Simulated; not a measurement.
Base system: a 16-atom supercell of SiC (space group P6_3mc, No. 186; a = 3.0941 Å, c = 10.1292 Å) at its relaxed geometry.

(Cell as relaxed with PBE.)

Levels (PAW, earlier PAW set): PBE (420 eV, spin-orbit coupling left out); r2SCAN (500 eV, without spin-orbit coupling).

Each level relaxes its own structure.

Perturbation: one Si atom is replaced by C, atoms relaxed at fixed cell, starting from a slightly rattled geometry.

```tsv
quantity	PBE	r2SCAN
pressure	-11.2 GPa	-11.6 GPa
largest displacement of a host atom from its site in the perfect cell	0.21 Å	0.20 Å
```

PBE's pressure lies 0.4 GPa above r2SCAN's. Neither level is exact; r2SCAN is the comparison here, not a measurement.

In so small a cell the defect repeats every few ångströms: this is an ordered compound, not a dilute defect. With r2SCAN, the small starting moment on the C antisite died away entirely, as one expects where C replaces Si, which has as many valence electrons.
